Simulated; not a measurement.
## Response to strain in hypothetical anti-perovskite Mn3SiN

The parent structure is Mn3SiN in the anti-perovskite structure (space group Pm-3m, No. 221; a = 3.719 Å; ferromagnetic; a hypothetical phase, not in the database extracts checked). Axes: x, y, z lie along the cube axes.

Strains are applied to the cell and any free atomic positions relax; under biaxial strain the out-of-plane vector relaxes too.

Method: PBE (PAW, no SOC).

Notes on the quantities. energy relative to the base: free energy F; pressure: mean of the normal stresses, compression positive.

| variant | volume per atom | energy relative to the base | largest site moment | pressure | space group |
|---|---|---|---|---|---|
| base | 10.29 Å³ | 0 meV/atom | 0.63 μB | 0.0 GPa | Pm-3m (No. 221) |
| biaxial strain +3.15 %, plane normal [001], relaxed out of plane | 10.78 Å³ | +31 meV/atom | 1.10 μB | -9.7 GPa | P4/mmm (No. 123) |
| isotropic strain +3.47 % | 11.40 Å³ | +75 meV/atom | 0.99 μB | -19.1 GPa | Pm-3m (No. 221) |
| tensor shear ε_xz = −1.45 % | 10.29 Å³ | ___ | 0.63 μB | 0.1 GPa | Cmmm (No. 65) |
| tensor shear ε_xz = −1.41 % | 10.29 Å³ | +2.2 meV/atom | 0.63 μB | 0.1 GPa | Cmmm (No. 65) |

Question: Some entries are withheld; estimate them.

Answer: 
- tensor shear ε_xz = −1.45 %, energy relative to the base: +2.3 meV/atom

Other magnetic orders, which the real material may have, were not ruled out. Without a gap, meshes like the base's 13×13×13 leave anisotropic stresses uncertain by several tenths of a GPa, and small strain energies with them. Stability against distortions was not tested.
